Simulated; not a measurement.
# A computed series for VN: response to strain

Start from VN in the rock salt structure (space group Fm-3m, No. 225; a = 4.116 Å; ferromagnetic; relaxed with 0.1 eV smearing). Axes: x, y, z lie along the cube axes.

Strains are applied to the cell and any free atomic positions relax; under biaxial strain the out-of-plane vector relaxes too; under stress the whole cell relaxes.

Calculations: r2SCAN/PAW, without spin-orbit coupling.

Notes on the quantities. pressure: mean of the normal stresses, compression positive; energy relative to the base: free energy F.

```json
[
 {"case": "base", "pressure": "0.0 GPa", "largest site moment": "0.65 μB", "magnetic state": "ferromagnetic", "energy relative to the base": "0 meV/atom"},
 {"case": "biaxial strain −1.44 %, plane normal [001], relaxed out of plane", "pressure": "5.6 GPa", "largest site moment": "0.00 μB", "magnetic state": "non-magnetic", "energy relative to the base": "+6.0 meV/atom"},
 {"case": "biaxial strain +2.27 %, plane normal [111], relaxed out of plane", "pressure": "-4.3 GPa", "largest site moment": "0.93 μB", "magnetic state": "ferromagnetic", "energy relative to the base": "+8.0 meV/atom"},
 {"case": "isotropic strain +2.08 %", "pressure": "-10.9 GPa", "largest site moment": "1.13 μB", "magnetic state": "ferromagnetic", "energy relative to the base": "+19 meV/atom"},
 {"case": "uniaxial strain ε_xx = +1.66 %", "pressure": "-2.5 GPa", "largest site moment": "0.84 μB", "magnetic state": "ferromagnetic", "energy relative to the base": "+2.9 meV/atom"},
 {"case": "uniaxial strain ε_xx = +3.99 %", "pressure": "-5.4 GPa", "largest site moment": "1.01 μB", "magnetic state": "ferromagnetic", "energy relative to the base": "…"},
 {"case": "uniaxial strain ε_yy = −0.85 %", "pressure": "…", "largest site moment": "0.53 μB", "magnetic state": "ferromagnetic", "energy relative to the base": "+0.9 meV/atom"},
 {"case": "uniaxial strain ε_yy = +2.91 %", "pressure": "-4.3 GPa", "largest site moment": "0.94 μB", "magnetic state": "ferromagnetic", "energy relative to the base": "+8.3 meV/atom"},
 {"case": "tensor shear ε_xy = +0.93 %", "pressure": "0.3 GPa", "largest site moment": "0.66 μB", "magnetic state": "ferromagnetic", "energy relative to the base": "+0.9 meV/atom"},
 {"case": "uniaxial stress, 1 GPa compression along x", "pressure": "–", "largest site moment": "0.62 μB", "magnetic state": "ferromagnetic", "energy relative to the base": "+0.1 meV/atom"}
]
```

**Question.** Complete the table.

**Answer.** 
- uniaxial strain ε_xx = +3.99 %, energy relative to the base: +15 meV/atom
- uniaxial strain ε_yy = −0.85 %, pressure: 1.7 GPa

The magnetic state is the one reached from the starting moments; the real material's order can differ, and small cells can't hold many antiferromagnetic ones. Beyond what the load breaks, stability against distortions was not tested. Starting moments died away, wholly or in part, for biaxial strain −1.44 %, plane normal [001], relaxed out of plane and the base; another magnetic solution may exist.
